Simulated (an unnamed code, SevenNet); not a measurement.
**How the bulk modulus B0 of GeTe (rhombohedral alpha phase, R3m, No. 160, 2 atoms in the cell) moves with the method**

No measured value is used here.

Q: Put these levels in order of the bulk modulus B0 that they give for GeTe (rhombohedral alpha phase, R3m, No. 160, 2 atoms in the cell), smallest first: LDA (unnamed code), PBEsol (unnamed code), SevenNet-l3i5, r²SCAN (unnamed code).

A: SevenNet-l3i5 (24.2 GPa), r²SCAN (28.1 GPa), PBEsol (43.8 GPa), LDA (47.5 GPa)

Unless a cell is named, each level is at its own relaxed cell (SevenNet-l3i5 28.43, LDA 25.55, PBEsol 26.17, r²SCAN 27.99 Å³/atom).

LDA, r²SCAN, PBEsol: the bulk modulus is −V dP/dV from two relaxed cells at ±2 % in volume. Each level is taken at its own relaxed cell. Cutoffs differ between the levels. The unnamed code's density-functional and Hartree–Fock values are scalar-relativistic unless marked +SOC, with PAW data made under PBE.

Machine-learned potentials (SevenNet-l3i5) are trained on DFT data: a solid inside that data is no test of them.

The starting cell was built from the alpha GeTe prototype, which is GeTe's own polar phase at room temperature.
